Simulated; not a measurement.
## L1₀ (CuAu-type) FePd: properties by level of theory (magnetic moment: on the Fe atom, without Pd's share)

```json
[
 {"level (code)": "LDA", "lattice parameter a (Å)": "[?]", "c axis length (Å)": "3.672", "magnetic moment (μB)": "[?]"},
 {"level (code)": "BLYP", "lattice parameter a (Å)": "2.761", "c axis length (Å)": "[?]", "magnetic moment (μB)": "[?]"},
 {"level (code)": "PBEsol", "lattice parameter a (Å)": "2.666", "c axis length (Å)": "3.713", "magnetic moment (μB)": "2.92"},
 {"level (code)": "rVV10", "lattice parameter a (Å)": "2.725", "c axis length (Å)": "3.793", "magnetic moment (μB)": "[?]"},
 {"level (code)": "HSE06-D3(BJ)", "lattice parameter a (Å)": "[?]", "c axis length (Å)": "3.698", "magnetic moment (μB)": "[?]"},
 {"level (code)": "LC-ωPBE", "lattice parameter a (Å)": "2.670", "c axis length (Å)": "3.765", "magnetic moment (μB)": "3.33"}
]
```

Task: Fill in the missing entries.

Result: 
- LDA, lattice parameter a (Å): 2.635
- LDA, magnetic moment (μB): 2.80
- BLYP, c axis length (Å): 3.832
- BLYP, magnetic moment (μB): 3.01
- rVV10, magnetic moment (μB): 2.96
- HSE06-D3(BJ), lattice parameter a (Å): 2.703
- HSE06-D3(BJ), magnetic moment (μB): 3.44

The program's density-functional and Hartree–Fock values are scalar-relativistic unless marked +SOC, with PAW data made under PBE.

Spin-polarised runs: LDA (parallel moments), BLYP (parallel moments), PBEsol (parallel moments), rVV10 (parallel moments), HSE06-D3(BJ) (parallel moments), LC-ωPBE (parallel moments).

The computed numbers hold no vibrational or temperature effects.
